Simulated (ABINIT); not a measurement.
Short convergence ladders for WS2 (R3m, 3 atoms in the cell)

```
WS2
1.0
    1.58766     0.91663     6.47033
   -1.58766     0.91663     6.47033
    0.00000    -1.83327     6.47033
W S
1 2
Cartesian
  0.00000   0.00000   0.06301
  0.00000   0.00000   8.03834
  0.00000   0.00000   4.92884
```

Base method: LDA (PW92), PAW (JTH v2.0 LDA PAW) (plane waves; ABINIT).

Base settings: pseudos = [W.LDA_PW-JTH.xml, S.LDA_PW-JTH.xml]; ecut = 21 Ha; pawecutdg = 42 Ha; occopt = 1; ngkpt = 4 4 4; nshiftk = 1; shiftk = 0 0 0; potentials = JTH v2.0 LDA PAW; nband = 15; kptopt = 1.

The count of work is k-points × plane waves × bands × iterations; it is no time. 

**The k-point mesh**

Only quantities that move along the ladder and can be compared are tabulated.

These are the values that this program gave, and no reference: the one-centre exchange-correlation terms come from a truncated expansion.

| ngkpt | free energy less the last step's (meV/atom) | pressure (GPa) | largest difference of a force vector from the last step's (eV/Å) | count of work / last |
|---|---|---|---|---|
| 2 2 2 | 346.13 | -1.61 | 0.630 | 0.0096 |
| 3 3 3 | 9.52 | -4.37 | 0.228 | 0.027 |
| 4 4 4 | -18.80 | -4.72 | 0.059 | 0.059 |
| 5 5 5 | 0.07 | -4.32 | 0.003 | 0.086 |
| 7 7 7 | -0.35 | -4.35 | 0.002 | 0.20 |
| 9 9 9 | 0.07 | -4.34 | 0.001 | 0.37 |
| 10 10 10 | -0.02 | -4.34 | 0.000 | 0.50 |
| 13 13 13 | 0.00 | -4.34 | 0.000 | 1.0 |

Coarsest ngkpt that holds the free energy within 5 meV/atom of the last step, with all finer ones: 5 5 5, at 0.086 of the last step's count of work; the step before is off by 19 meV/atom.

Coarsest ngkpt that holds the forces within 0.005 eV/Å of the last step, with all finer ones: 5 5 5, at 0.086 of the last step's count of work; the step before is off by 0.059 eV/Å.

Coarsest ngkpt that holds the pressure within 0.1 GPa of the last step, with all finer ones: 5 5 5, at 0.086 of the last step's count of work; the step before is off by 0.39 GPa.

**The width of Fermi-Dirac smearing**

In this ladder: occopt = 3; nband = 18.

The mesh stays at the base's, so the ladder's end is converged at best in this setting alone.

The crystal has a gap (1.4 eV in the base run), so narrow widths leave the occupations all but unchanged and the free energy levels off.

Only quantities that move along the ladder and can be compared are tabulated; pressure and forces are left out.

These are the values that this program gave, and no reference: the one-centre exchange-correlation terms come from a truncated expansion.

| tsmear | free energy less the last step's (meV/atom) |
|---|---|
| 0.0367493 Ha | -505.06 |
| 0.0183747 Ha | -45.32 |
| 0.00734986 Ha | -0.60 |
| 0.00367493 Ha | -0.01 |
| 0.00073499 Ha | 0.00 |

Widest tsmear that holds the free energy within 0.5 meV/atom of the last step, with all finer ones: 0.00367493 Ha; the step before is off by 0.60 meV/atom.

On the base run: the starting cell comes from a database of computed structures (which also holds hypothetical and non-ambient phases and stackings), without a prior relaxation at this level. Its lattice was rescaled by up to half a per cent. One atom was moved a little off its site on purpose. Spin polarisation is off. In the base run, with a pressure of about -5 GPa the cell is away from its equilibrium volume at this level. In the base run, forces exceed 1 eV/Å.
